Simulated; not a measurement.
SiC under load (space group P6_3mc), PBEsol, rigid bands. Condition of this run: hydrostatic pressure -2 GPa (the target of the relaxation). Band gap 2.12 eV, N_c = 1.76e19 cm⁻³ and N_v = 9.28e19 cm⁻³ at 300 K, conductivity masses along x (a = (3.09, 0.00, 0.00) Å; b = (-1.54, 2.67, 0.00) Å; c = (0.00, 0.00, 10.11) Å) of 0.384 mₑ (electrons) and 1.26 mₑ (holes). Take k_BT = 0.02585 eV.

Problem. What built-in voltage has an abrupt junction with N_A = 1e16 and N_D = 1e18 cm⁻³, all dopants ionised?

Solution. V_bi = E_g/e − (k_BT/e) ln(N_c N_v/(N_A N_D)) = 2.12 − 0.02585 × 12.00 = 1.81 V, for the computed gap.

Problem. Find the intrinsic carrier density and the intrinsic Fermi level.

Solution. n_i = √(N_c N_v) exp(−E_g/2k_BT) = 4.04e19 × exp(−41.00) = 6.3e1 cm⁻³. The level lies (k_BT/2) ln(N_v/N_c) = 21 meV from mid-gap (positive towards the conduction band). Each 0.1 eV added to the gap lowers n_i by a factor of 6.9.

Problem. A film of it is 8 nm thick, with its normal along the direction named. Estimate the confinement energies in an infinite well.

Solution. ħ²π²/(2m t²) = 0.376 eV·nm²/(m/mₑ × t²) gives 15.3 meV for electrons and 4.66 meV for holes, so the gap would widen to about 2.14 eV. Finite barriers and nonparabolic bands lower this, and with several valleys or bands the heaviest mass along the normal sets the lowest level, not this average.

Rigid bands with the computed gap; masses take one relaxation time for all states. Spin-orbit coupling is left out; where it splits the top of the valence band, N_v and the p-type Seebeck coefficient come out somewhat high without it.
